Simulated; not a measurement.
Band offset of AlP/GaP (10-10) on AlP by the potential line-up, from a (10-10) superlattice of 4 layers of AlP and 4 of GaP (both in the wurtzite type), in-plane lattice that of AlP; the cell holds Al8P16Ga8 (AlP and GaP held in this type, which need not be the stable form). Offsets are the edge of GaP less that of AlP.

Methods: PBE (plane waves to 420 eV, PAW); HSE06 (plane waves to 420 eV, PAW). Geometries and values that name no level are of the first. Scalar-relativistic, without spin–orbit coupling; PBE gaps are too small against experiment. Its k-point mesh 6×4×1, Fermi–Dirac width 0.01 eV. HSE06 ran on meshes of its own (5×3×3); its edges and gaps are taken over the mesh and over extra points off it, mostly where PBE has its edges.

```
quantity (eV)                                          AlP    GaP
---------------------------------------------------  -----  -----
valence edge over the bulk's mean potential (HSE06)  2.303  3.043
conduction edge over the same (HSE06)                4.983  5.087
```

In the superlattice the mean electrostatic potential energy in GaP lies -0.233 eV against that in AlP (PBE).

Task: Work out the offsets and the type of alignment.

Result: Valence: 3.043 − (2.303) + (-0.233) = +0.51 eV. Conduction: 5.087 − (4.983) + (-0.233) = -0.13 eV. The junction is type I (straddling).
